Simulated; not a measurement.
Take VN in the rock salt structure (space group Fm-3m, No. 225; a = 4.073 Å) as the base.

The other end (x = 1) is SbN in the rock salt structure (space group Fm-3m, No. 225; a hypothetical phase, not in the database extracts checked): 14.92 Å³/atom, gap zero; this end may not be an ambient phase.

The values are results of PBEsol (PAW; 420 eV plane waves; scalar-relativistic without spin-orbit coupling), not measurements.

For the base:

```
Quantity              Result
-------------------  -------
Largest site moment  0.00 μB
```

Now apply this change: Sb replaces 50.0 % of the V, ordered in a cell of 4 atoms (starting symmetry P4/mmm) and fully relaxed.

Tabulated Pauling electronegativity and covalent radius: V 1.63, 1.53 Å; Sb 2.05, 1.39 Å.

Starting cell:

```
CELL_PARAMETERS angstrom
      0.00000    -2.26907    -2.26907
      0.00000    -2.26907     2.26907
     -4.53814     0.00000     0.00000
ATOMIC_POSITIONS crystal
  N  0.00000 0.00000 0.00000
  N  0.50000 0.50000 0.50000
  Sb 0.00000 0.00000 0.50000
  V  0.50000 0.50000 0.00000
```

### Question
How does this affect the deviation of the volume from the linear?

### Answer
The deviation of the volume from the linear (Vegard-type) interpolation comes out as +0.4 %.

### Question
How does this affect the mixing energy?

### Answer
The mixing energy amounts to +0.46 eV/atom (to 0.01 eV only: unlike meshes or grids) (against an end that may be hypothetical).

### Question
Estimate the effect on the largest site moment.

### Answer
The largest site moment goes from zero to 1.62 μB.

Other magnetic orders, which the real material may have, were not ruled out. Each cell is one ordered arrangement of few atoms, which overstates ordering effects compared with a random alloy. Spin-orbit coupling, missing from the scalar runs, can matter with Sb. Stability against distortions was not tested. Starting moments died away, wholly or in part, for the base; another magnetic solution may exist. Spin-polarised in the final run: VSbN2; the other runs are not. A zero or small gap of SbN can be the functional's error rather than a property of the material.
